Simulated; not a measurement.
The parent structure is CdTe in the zinc blende structure (space group F-43m, No. 216).

```xyz
2
Lattice="0.0000 3.3090 3.3090 3.3090 0.0000 3.3090 3.3090 3.3090 0.0000" Properties=species:S:1:pos:R:3 pbc="T T T"
Te     4.9635     4.9635     4.9635
Cd     0.0000     0.0000     0.0000
```

Cartesian axes are those of the cell as printed.

Method: PBE (PAW, no spin-orbit coupling).

Now apply this change: a pure shear with ε_xz = ε_zx = -0.0112, atoms relaxed at fixed cell.

Question: Predict the stress tensor and what it implies for the stiffness.

Answer: Stress of the strained cell less that of the base (GPa, compression positive):
```
   0.00    0.00    0.42
   0.00    0.00    0.00
   0.42    0.00    0.00
```

Then −Δσ/γ with γ = 2ε = -0.0224 gives relaxed-ion elastic constants: C55 ≈ 19 GPa.

Stability against distortions was not tested.
